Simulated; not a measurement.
Response to strain in WSi2

Start from WSi$_{2}$ (space group I4/mmm, No. 139; a = 3.202 Å, c = 7.818 Å; relaxed with 0.1 eV smearing). Axes: x, y, z lie along a, b, c of the conventional cell.

Strains are applied to the cell and any free atomic positions relax.

Level of theory: PBEsol, without spin-orbit coupling.

Candidates:
(a) uniaxial strain ε_xx = +1.50 %
(b) uniaxial strain ε_xx = −3.00 %
(c) uniaxial strain ε_xx = −2.00 %

Notes on the quantities. energy relative to the base: free energy F.

**Question.** Order them by energy relative to the base, lowest first.

**Answer.** (a) uniaxial strain ε_xx = +1.50 % (+4.0 meV/atom), (c) uniaxial strain ε_xx = −2.00 % (+7.6 meV/atom), (b) uniaxial strain ε_xx = −3.00 % (+17 meV/atom)

No phonon test of stability was made. All final runs are without spin polarisation.
